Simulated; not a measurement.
Time series of an NVE run of Mo (bcc), cell Mo54, begun in the crystal structure, held near 2 GPa [in the run: it stayed crystalline; density 10.12 g/cm³]. Computed with PBE (plane waves, PAW). Free energies are counted from the first row's. On the run's last frame a denser k-mesh moved the forces by 0.094 eV/Å rms, the static pressure by 0.47 GPa and the free energy by -8 meV/atom, which is about how far such values are converged.

```csv
t (fs),F − F0 (eV),E_kin (eV),P (GPa)
0.0,0.000,1.945,1.81
96.0,0.209,1.737,1.92
192.0,0.074,1.871,1.86
288.0,-0.251,2.195,1.69
384.0,-0.072,2.017,1.87
480.0,-0.190,2.135,1.80
576.0,-0.152,2.096,1.79
672.0,0.063,1.882,1.85
768.0,0.024,1.921,1.72
864.0,0.282,1.663,1.94
960.0,0.239,1.706,1.88
1056.0,-0.107,2.051,1.74
1152.0,-0.131,2.075,1.84
1248.0,-0.171,2.115,1.81
1344.0,-0.355,2.299,1.78
1440.0,-0.149,2.094,1.84
1536.0,-0.113,2.057,1.73
1632.0,0.056,1.889,1.81
1728.0,-0.038,1.982,1.77
1824.0,-0.093,2.038,1.73
1920.0,0.080,1.865,1.91
2016.0,-0.145,2.090,1.77
2112.0,-0.112,2.056,1.77
2208.0,-0.154,2.098,1.83
2304.0,-0.203,2.147,1.74
2400.0,-0.044,1.989,1.89
2496.0,-0.164,2.108,1.78
2592.0,-0.096,2.040,1.73
2688.0,0.258,1.687,1.99
2784.0,0.041,1.903,1.80
2880.0,-0.121,2.065,1.71
2976.0,0.238,1.708,1.97
3072.0,-0.209,2.153,1.74
3168.0,-0.066,2.010,1.86
3264.0,0.204,1.741,2.03
3360.0,-0.179,2.123,1.74
3456.0,-0.016,1.960,1.83
3552.0,-0.116,2.061,1.74
3648.0,0.021,1.923,1.79
3744.0,0.022,1.922,1.91
3840.0,-0.007,1.951,1.81
3936.0,-0.117,2.061,1.78
4032.0,-0.005,1.949,1.84
4128.0,0.201,1.744,1.94
4224.0,-0.123,2.067,1.77
4320.0,-0.167,2.111,1.74
4416.0,-0.189,2.133,1.78
4512.0,0.054,1.890,1.87
4608.0,-0.038,1.983,1.84
4704.0,-0.145,2.088,1.73
4800.0,-0.033,1.978,1.76
4896.0,0.078,1.867,1.84
```

### Question
Estimate the mean temperature and pressure of the run and judge its energy conservation.

### Answer
With 3N − 3 = 159 degrees of freedom, T = 2⟨E_kin⟩/((3N − 3)k_B) = 290 K over all steps; mean pressure 1.82 GPa; F + E_kin drifts by 0.00 meV/atom per ps, negligible against the kinetic energy of 37 meV/atom.
